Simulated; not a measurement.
Take Yb in the fcc (Cu type) structure (space group Fm-3m, No. 225; a = 5.069 Å) as the base. Axes: x, y, z lie along the cube axes.

All numbers come from plane-wave PAW DFT at the PBEsol level (unnamed code 420 eV), no spin-orbit coupling.

Strains are applied to the cell and any free atomic positions relax; under biaxial strain the out-of-plane vector relaxes too.

One change was made to it. Results:

```tsv
quantity	base	after
energy relative to the base (free energy F)	0 meV/atom	+0.8 meV/atom
shortest interatomic distance	3.584 Å	3.572 Å
pressure (mean of the normal stresses, compression positive)	0.0 GPa	-0.2 GPa
```

Question: Which of these changes matches the shifts?
A. uniaxial strain ε_xx = +3.86 %
B. biaxial strain −4.66 %, plane normal [110], relaxed out of plane
C. uniaxial strain ε_yy = −2.84 %
D. strain tensor (xx, yy, zz, yz, xz, xy) = (+0.39, +0.37, +0.19, −0.19, +0.06, −0.72) %

Answer: D, strain tensor (xx, yy, zz, yz, xz, xy) = (+0.39, +0.37, +0.19, −0.19, +0.06, −0.72) %. For comparison, the shortest interatomic distance in the other runs: uniaxial strain ε_yy = −2.84 % gives 3.534 Å; uniaxial strain ε_xx = +3.86 % gives 3.584 Å; biaxial strain −4.66 %, plane normal [110], relaxed out of plane gives 3.417 Å.

The state of the 4f shell was not checked for lower solutions. Whether these cells are dynamically stable was not tested. Seeded moments were not kept for the base. The final runs are not spin-polarised.
